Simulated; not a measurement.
Start of a relaxation of (Ga,Si)(N,C) alloy cell GaC3NSi3 (wurtzite start), prepared with a machine-learned potential:

```yaml
crystal:
  lattice:
    - [6.23410, 0.00257, -0.00042]
    - [-3.11482, 5.40480, 0.00152]
    - [-0.00068, 0.00247, 10.21471]
  atoms:
    - { symbol: Ga, position: [0.17575, 0.33340, 0.00444] }
    - { symbol: Si, position: [0.16567, 0.33242, 0.49786] }
    - { symbol: Ga, position: [0.16948, 0.84175, 0.00544] }
    - { symbol: Si, position: [0.16576, 0.83336, 0.49743] }
    - { symbol: Si, position: [0.66042, 0.33458, 0.99997] }
    - { symbol: Si, position: [0.66733, 0.33317, 0.49822] }
    - { symbol: Si, position: [0.66456, 0.82790, 0.00147] }
    - { symbol: Si, position: [0.66774, 0.83356, 0.49956] }
    - { symbol: Si, position: [0.33325, 0.16692, 0.25417] }
    - { symbol: Si, position: [0.33049, 0.15737, 0.74549] }
    - { symbol: Si, position: [0.33319, 0.66686, 0.25443] }
    - { symbol: Ga, position: [0.33737, 0.67573, 0.75020] }
    - { symbol: Si, position: [0.83384, 0.16771, 0.25196] }
    - { symbol: Si, position: [0.82195, 0.15354, 0.74569] }
    - { symbol: Si, position: [0.83255, 0.66566, 0.25104] }
    - { symbol: Ga, position: [0.83936, 0.67360, 0.75224] }
    - { symbol: C, position: [0.16627, 0.33462, 0.19686] }
    - { symbol: N, position: [0.15115, 0.31559, 0.68881] }
    - { symbol: C, position: [0.16794, 0.83406, 0.20003] }
    - { symbol: C, position: [0.17266, 0.84536, 0.67708] }
    - { symbol: C, position: [0.66611, 0.32948, 0.18690] }
    - { symbol: N, position: [0.66169, 0.31456, 0.68344] }
    - { symbol: C, position: [0.66591, 0.83672, 0.18750] }
    - { symbol: C, position: [0.67406, 0.84576, 0.68062] }
    - { symbol: C, position: [0.33687, 0.17264, 0.44133] }
    - { symbol: C, position: [0.34906, 0.17634, 0.92402] }
    - { symbol: C, position: [0.33343, 0.66324, 0.44105] }
    - { symbol: N, position: [0.35585, 0.68048, 0.94318] }
    - { symbol: C, position: [0.83397, 0.16928, 0.43945] }
    - { symbol: N, position: [0.81499, 0.16265, 0.92575] }
    - { symbol: C, position: [0.82951, 0.66210, 0.43812] }
    - { symbol: C, position: [0.82184, 0.65958, 0.94424] }
```

All values below come from PBE (plane waves to 420 eV, PAW). No spin–orbit coupling. Its k-point mesh 4×4×2, Fermi–Dirac width 0.01 eV.

Held fixed: nothing of the cell; free forces relaxed under 0.03 eV/Å.

**Question.** What does it relax into, and how much energy is released?

**Answer.** The energy falls by 0.099 eV, and the end has space group P1.

```yaml
crystal:
  lattice:
    - [6.23593, 0.01102, -0.00181]
    - [-3.10841, 5.40013, 0.00420]
    - [-0.00296, 0.00623, 10.22219]
  atoms:
    - { symbol: Ga, position: [0.17752, 0.33450, 0.00275] }
    - { symbol: Si, position: [0.16479, 0.33213, 0.49861] }
    - { symbol: Ga, position: [0.16945, 0.84117, 0.00550] }
    - { symbol: Si, position: [0.16583, 0.83278, 0.49920] }
    - { symbol: Si, position: [0.66098, 0.33511, 0.99727] }
    - { symbol: Si, position: [0.66624, 0.33191, 0.49847] }
    - { symbol: Si, position: [0.66216, 0.82581, 0.00006] }
    - { symbol: Si, position: [0.66683, 0.83322, 0.50078] }
    - { symbol: Si, position: [0.33287, 0.16679, 0.25381] }
    - { symbol: Si, position: [0.33045, 0.15651, 0.74592] }
    - { symbol: Si, position: [0.33187, 0.66666, 0.25407] }
    - { symbol: Ga, position: [0.34028, 0.67957, 0.75023] }
    - { symbol: Si, position: [0.83365, 0.16812, 0.25110] }
    - { symbol: Si, position: [0.82499, 0.15641, 0.74480] }
    - { symbol: Si, position: [0.83354, 0.66572, 0.24965] }
    - { symbol: Ga, position: [0.83925, 0.67671, 0.75312] }
    - { symbol: C, position: [0.16526, 0.33339, 0.19792] }
    - { symbol: N, position: [0.15311, 0.31551, 0.68536] }
    - { symbol: C, position: [0.16849, 0.83550, 0.20260] }
    - { symbol: C, position: [0.17205, 0.84605, 0.67924] }
    - { symbol: C, position: [0.66463, 0.32935, 0.18619] }
    - { symbol: N, position: [0.66036, 0.31450, 0.68117] }
    - { symbol: C, position: [0.66620, 0.83681, 0.18770] }
    - { symbol: C, position: [0.67483, 0.84739, 0.68083] }
    - { symbol: C, position: [0.33536, 0.16986, 0.44255] }
    - { symbol: C, position: [0.35139, 0.17594, 0.92392] }
    - { symbol: C, position: [0.33396, 0.66442, 0.44200] }
    - { symbol: N, position: [0.35478, 0.67915, 0.94243] }
    - { symbol: C, position: [0.83245, 0.16692, 0.43942] }
    - { symbol: N, position: [0.81528, 0.15968, 0.92702] }
    - { symbol: C, position: [0.82955, 0.66286, 0.43887] }
    - { symbol: C, position: [0.82158, 0.65956, 0.94542] }
```
